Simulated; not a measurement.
Base system: RbBr in the rock salt structure (space group Fm-3m, No. 225; a = 7.018 Å). Axes: x, y, z lie along the cube axes.

Structures relaxed with plane-wave PAW DFT at the PBE level (unnamed code 420 eV), no spin-orbit coupling.

Base:

Simulated powder pattern, Mo Kα, λ = 0.71073 Å (kinematic, ideal powder, no thermal factors, no anomalous dispersion; the 14 strongest lines at most, above 2 %, up to 2θ = 40°):

```json
[
 {"2θ (°)": "11.63", "I/Imax (%)": "100", "hkl": "(200)"},
 {"2θ (°)": "16.47", "I/Imax (%)": "82", "hkl": "(220)"},
 {"2θ (°)": "20.21", "I/Imax (%)": "31", "hkl": "(222)"},
 {"2θ (°)": "23.37", "I/Imax (%)": "15", "hkl": "(400)"},
 {"2θ (°)": "26.18", "I/Imax (%)": "44", "hkl": "(420)"},
 {"2θ (°)": "28.73", "I/Imax (%)": "33", "hkl": "(422)"},
 {"2θ (°)": "33.29", "I/Imax (%)": "10", "hkl": "(440)"},
 {"2θ (°)": "35.38", "I/Imax (%)": "22", "hkl": "(442)"},
 {"2θ (°)": "37.36", "I/Imax (%)": "14", "hkl": "(620)"},
 {"2θ (°)": "39.25", "I/Imax (%)": "12", "hkl": "(622)"}
]
```

One thing is altered: biaxial strain −2.50 %, plane normal [111], relaxed out of plane (Cartesian); in-plane vectors clamped, the third vector and the atoms free.

**Question.** Predict the new powder pattern.

**Answer.** 
Simulated powder pattern, Mo Kα, λ = 0.71073 Å (kinematic, ideal powder, no thermal factors, no anomalous dispersion; the 14 strongest lines at most, above 2 %, up to 2θ = 40°):

```tsv
2θ (°)	d (Å)	I/Imax (%)	hkl
11.73	3.477	100	(200)
16.34	2.500	43	(220)
16.89	2.419	39	(2 0 -2)
19.70	2.077	8.6	(222)
20.62	1.986	23	(2 2 -2)
23.59	1.739	15	(400)
26.06	1.576	23	(420)
26.77	1.535	21	(4 0 -2)
28.17	1.460	9.0	(422)
29.16	1.412	16	(4 2 -2)
29.48	1.397	7.8	(2 2 -4)
35.71	1.159	8.6	(600)
36.25	1.142	8.1	(4 2 -4)
37.32	1.111	7.4	(620)
```

The indices refer to the base's conventional cell; one index is shown for lines that coincide. The space group is now R-3m (No. 166).

Whether these cells are dynamically stable was not tested.
